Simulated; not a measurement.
The reference is AlCo in the CsCl type structure (space group Pm-3m, No. 221; a = 2.824 Å; weakly magnetic (sensitive to the mesh); relaxed with 0.1 eV smearing). Axes: x, y, z lie along the cube axes.

Level of theory: r2SCAN (PAW, spin-orbit coupling left out), earlier PAW set.

Strains are applied to the cell and any free atomic positions relax; under biaxial strain the out-of-plane vector relaxes too; under stress the whole cell relaxes.

One change was made to it. Results:

The energy stays essentially unchanged; the band gap is still zero; the shortest interatomic distance stays 2.446 Å.

**Question.** Name the change that was made.
A. uniaxial stress, 0.5 GPa tension along z
B. biaxial strain −1.31 %, plane normal [001], relaxed out of plane
C. biaxial strain +1.85 %, plane normal [111], relaxed out of plane

**Answer.** A, uniaxial stress, 0.5 GPa tension along z. For comparison, the energy relative to the base in the other runs: biaxial strain +1.85 %, plane normal [111], relaxed out of plane gives +11 meV/atom; biaxial strain −1.31 %, plane normal [001], relaxed out of plane gives +3.6 meV/atom.

The magnetic state is the one reached from the starting moments; the real material's order can differ, and small cells can't hold many antiferromagnetic ones. Stability under load was not tested beyond the relaxation. Seeded moments were not kept for the base.
